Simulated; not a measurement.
## Migration barriers: interstitial B in bcc W, neutral cell

Defect migration in bcc W: interstitial B, neutral cell. Calculation: PBE, PAW (plane waves to 420 eV).

Cell of 36 host sites held at the relaxed PBE lattice; a 2×2×3 k-point mesh shifted by half a step; Fermi-Dirac width 0.10 eV, spin-restricted; finite-size errors left in. Static, classical nuclei. Spin-orbit coupling is left out. Sites that were not tried may lie lower.

Barriers: single points on a 3×3×5 k-point mesh shifted by half a step at the bands' geometries.

```json
[
 {"Route": "a direct jump of B between neighbouring octahedral sites through a tetrahedral one, with the W atoms nearby relaxing", "Start site over the lowest site run (eV)": "0.00", "Hop (Å)": "1.59", "Forward barrier (eV)": "1.64", "Backward barrier (eV)": "1.64", "Neighbours at the start": "2 W at 1.98, 4 W at 2.22 Å", "Neighbours at the saddle": "4 W at 2.04 Å", "Saddle order": "not checked, on a symmetry element", "Forward, on the band's own sampling (eV)": "1.69"}
]
```

Paths come from CI-NEB runs.  A band can be held on a symmetry element, so unchecked saddle points there may be too high.
